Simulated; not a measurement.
**fcc Cu (0 0 1) on silicon (0 0 1) (film strained to the substrate, faces as cut)**

A periodic stack without vacuum, fcc Cu (0 0 1) on silicon (0 0 1) (film strained to the substrate, faces as cut): substrate slab Si24, film Cu30, surface cells [[0, -1], [2, 1]] and [[-3, -1], [-1, -2]], film strained by -4.7 and -4.7 %, faces Si/Si and Cu/Cu as cut (like faces can put a slab off its formula).

The start was prepared with a machine-learned potential, and the result is one local minimum, with the in-plane cell held and forces under 0.04 eV/Å; the film can end far from its bulk form.

These are PBE (plane waves to 420 eV, PAW) values and carry that method's errors. No spin–orbit coupling; the runs are not spin-polarised; PBE gaps are too small against experiment. Its k-point mesh 5×5×1, Fermi–Dirac width 0.05 eV.

The interface area is 29.9 Å², the period is 28.17 Å and the gaps between the outermost planes at the two interfaces is 1.44 and 1.44 Å. The Cu–Si contacts across the interfaces within 1.22 times the sum of covalent radii is 18, mean 2.55 Å and the hole barrier (PBE) comes out as 0.13 eV. The electron barrier (PBE) is 0.47 eV.

```
CELL_PARAMETERS angstrom
      5.46984     0.00012     0.06518
      0.00055     5.46960    -0.06810
     -1.70293     1.69654    28.12963
ATOMIC_POSITIONS crystal
  Si 0.01786 0.89714 0.08074
  Si 0.51846 0.39783 0.08141
  Si 0.16904 0.24901 0.03717
  Si 0.84574 0.56703 0.03699
  Si 0.54255 0.87347 0.18099
  Si 0.04235 0.37345 0.17525
  Si 0.76957 0.12303 0.12963
  Si 0.29085 0.64798 0.12968
  Si 0.06519 0.84791 0.27513
  Si 0.56851 0.35135 0.27517
  Si 0.29988 0.11655 0.22702
  Si 0.80935 0.60677 0.22621
  Si 0.58649 0.83063 0.37264
  Si 0.09596 0.32082 0.37181
  Si 0.82729 0.08607 0.32366
  Si 0.33063 0.58952 0.32371
  Si 0.10504 0.78917 0.46916
  Si 0.62624 0.31417 0.46920
  Si 0.35340 0.06385 0.42359
  Si 0.85324 0.56379 0.41784
  Si 0.55015 0.87016 0.56184
  Si 0.22683 0.18813 0.56166
  Si 0.87740 0.03940 0.51741
  Si 0.37801 0.54001 0.51809
  Cu 0.02224 0.69519 0.69545
  Cu 0.62557 0.89639 0.69756
  Cu 0.82129 0.29396 0.69541
  Cu 0.42226 0.49408 0.69708
  Cu 0.21906 0.09168 0.69757
  Cu 0.10377 0.40519 0.62925
  Cu 0.70654 0.61696 0.62919
  Cu 0.90138 0.01520 0.61286
  Cu 0.51205 0.20900 0.63019
  Cu 0.29867 0.81198 0.63024
  Cu 0.05623 0.66143 0.83351
  Cu 0.65507 0.85995 0.83403
  Cu 0.85684 0.25945 0.83350
  Cu 0.45656 0.46038 0.83361
  Cu 0.25823 0.06061 0.83404
  Cu 0.13767 0.37711 0.76478
  Cu 0.74081 0.57778 0.76477
  Cu 0.93932 0.97735 0.76520
  Cu 0.53907 0.17828 0.76532
  Cu 0.33966 0.77629 0.76530
  Cu 0.09713 0.62565 0.96858
  Cu 0.68930 0.82055 0.96965
  Cu 0.88379 0.22856 0.96863
  Cu 0.49435 0.42230 0.98598
  Cu 0.29208 0.03236 0.96954
  Cu 0.17686 0.34599 0.90125
  Cu 0.77033 0.54126 0.90125
  Cu 0.97360 0.94357 0.90173
  Cu 0.57462 0.14371 0.90340
  Cu 0.37368 0.74246 0.90337
```
